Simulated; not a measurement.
## Pt, response to strain

The parent structure is Pt in the fcc (Cu type) structure (space group Fm-3m, No. 225; relaxed with 0.1 eV smearing).

```
CELL_PARAMETERS angstrom
      0.00000     1.98594     1.98594
      1.98594     0.00000     1.98594
      1.98594     1.98594     0.00000
ATOMIC_POSITIONS crystal
  Pt 0.00000 0.00000 0.00000
```

Cartesian axes are those of the cell as printed.

Strains are applied to the cell and any free atomic positions relax; under biaxial strain the out-of-plane vector relaxes too; under stress the whole cell relaxes.

Level of theory: PBE, no spin-orbit coupling, earlier PAW set.

Notes on the quantities. energy relative to the base: free energy F; pressure: mean of the normal stresses, compression positive.

| case | energy relative to the base | pressure | shortest interatomic distance |
|---|---|---|---|
| base | 0 meV/atom | 0.0 GPa | 2.809 Å |
| biaxial strain −4.02 %, plane normal [001], relaxed out of plane | ? | ? | ? |
| biaxial strain −2.48 %, plane normal [111], relaxed out of plane | +21 meV/atom | 6.2 GPa | 2.739 Å |
| isotropic strain +2.20 % | +48 meV/atom | -13.4 GPa | 2.870 Å |
| tensor shear ε_xz = −3.25 % | +16 meV/atom | 1.1 GPa | 2.717 Å |
| uniaxial stress, 3 GPa tension along x | +3.2 meV/atom | – | 2.784 Å |

Complete the table.


- biaxial strain −4.02 %, plane normal [001], relaxed out of plane, energy relative to the base: +45 meV/atom
- biaxial strain −4.02 %, plane normal [001], relaxed out of plane, pressure: 8.3 GPa
- biaxial strain −4.02 %, plane normal [001], relaxed out of plane, shortest interatomic distance: 2.696 Å

Stability under load was not tested beyond the relaxation. All final runs are without spin polarisation. Pt lies near a magnetic instability that expansion can trigger; it was not tested.
